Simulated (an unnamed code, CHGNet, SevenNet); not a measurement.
## BaS3 (P-42₁m, No. 113): properties by level of theory

| level (code) | lattice constant a (Å) | c axis length (Å) |
|---|---|---|
| CHGNet-r²SCAN (CHGNet) | 7.002 | 4.256 |
| SevenNet-0 (SevenNet) | 6.925 | 4.314 |
| LDA (unnamed code) | 6.712 | 4.042 |
| PBEsol+SOC (unnamed code) | 6.792 | 4.100 |
| r²SCAN (unnamed code) | 6.924 | 4.204 |
| PBE0 (unnamed code) | 6.907 | 4.207 |

The unnamed code's density-functional and Hartree–Fock values are scalar-relativistic unless marked +SOC, with PAW data made under PBE.

The computed numbers hold no vibrational or temperature effects.

The unnamed code is a first-principles code.
